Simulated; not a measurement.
wurtzite ZnS (P6_3mc), biaxial stress in the basal plane: does the functional matter?

```yaml
crystal:
  lattice:
    - [3.78213, 0.00000, 0.00000]
    - [-1.89107, 3.27542, 0.00000]
    - [0.00000, 0.00000, 6.20780]
  atoms:
    - { symbol: Zn, position: [0.33333, 0.66667, 0.00042] }
    - { symbol: Zn, position: [0.66667, 0.33333, 0.50042] }
    - { symbol: S, position: [0.33333, 0.66667, 0.37458] }
    - { symbol: S, position: [0.66667, 0.33333, 0.87458] }
```

One set of cells (cell and atoms relaxed with PBEsol, then loaded; compression positive), bands by the program at 2 levels. SOC is spin-orbit coupling.

| Level | gap at -4.00 GPa (eV) | gap unloaded (eV) | gap at 2.00 GPa (eV) |
|---|---|---|---|
| PBE+SOC | 2.100 | 2.275 | 2.280 |
| r2SCAN+SOC | 2.666 | 2.848 | 2.852 |

Do the levels agree better on the gap or on its shift under load?

Shifts from the unloaded gap: PBE+SOC -0.175 and 0.005 eV; r2SCAN+SOC -0.182 and 0.004 eV. The unloaded gaps spread over 0.573 eV and the shifts over 0.007 eV, so the levels agree better on the shift. Adding the shifts of PBE+SOC to the unloaded gap of r2SCAN+SOC gives 2.673 and 2.853 eV, against 2.666 and 2.852 eV computed.

 Gaps are resolved to about 0.01 eV; the mean electron masses of the levels agree within half at each load. Every relaxation keeps the wurtzite phase, so a transition, a distortion that breaks the symmetry or fracture can't show.

ZnS (P6_3mc) is not the form stable at room temperature and pressure; it is a metastable, high-pressure, high- or low-temperature or hypothetical form.
